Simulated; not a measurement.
The parent structure is InAgTe2 in the chalcopyrite structure (space group I-42d, No. 122; a = 6.569 Å, c = 13.003 Å). Axes: x, y, z lie along a, b, c of the conventional cell.

Computed with PBE/PAW, without spin-orbit coupling.

One thing is altered: the cell is compressed by 5.48 % along y with no lateral relaxation; the atoms relax in the strained cell.

Problem. Predict the stress tensor and what it implies for the stiffness.

Solution. Stress of the strained cell less that of the base (GPa, compression positive):
```
   2.08    0.00    0.00
   0.00    2.84    0.00
   0.00    0.00    2.08
```

Then −Δσ_ii/ε with ε = -0.0548 gives secant stiffness values (nonlinear terms included at this strain): C22 ≈ 52 GPa, C12 ≈ 38 GPa and C23 ≈ 38 GPa.

As a check, the harmonic strain energy −½ V₀ Δσ:ε is 17 meV/atom; the computed energy rise is 16 meV/atom.

Stability against distortions was not tested.
